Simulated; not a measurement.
# ZnInGaO4 with two functionals, In → Cr

Take ZnInGaO₄ (space group R3m, No. 160; a = 3.356 Å, c = 26.111 Å (hexagonal axes)) as the base.

(Cell as relaxed with PBE. Ga and Zn are ordered in this model cell; in the real crystal they share their sites at random.)

Levels (PAW): PBE (420 eV, no spin-orbit coupling); r2SCAN (500 eV, no spin-orbit coupling).

Each level relaxes its own structure.

```tsv
base	PBE	r2SCAN
volume per atom	12.13 Å³	11.64 Å³
lattice parameter a	6.342 bohr	6.256 bohr
band gap	1.11 eV	1.77 eV
```

Now apply this change: every In is replaced by Cr; the structure is relaxed again.

```tsv
quantity	PBE	r2SCAN
shift of the gap caused by the change	-0.12 eV	+0.37 eV
gap character	indirect, T–H₂ (18 % along) → Γ	indirect, k = (0.417, -1/2, -1/2) in the run's primitive reciprocal basis → Γ
band gap	1.00 eV	2.13 eV
```

PBE's shift of the gap caused by the change lies 0.49 eV below r2SCAN's; both give an indirect gap ending at Γ, with the valence-band maximum at slightly different points near T; PBE's band gap lies 1.139 eV below r2SCAN's. Neither level is exact; r2SCAN is the comparison here, not a measurement.

Stability against distortions was not tested. As relaxed here, ZnCrGaO4 is a hypothetical phase, not in the database extracts checked. No Hubbard U is applied and the magnetic state is the run's own (ZnCrGaO4 ferromagnetic); small cells can't hold the antiferromagnetic order that many such compounds have, so gaps and moments can be off. A gap here joins edges of opposite spin (a spin-flip gap).
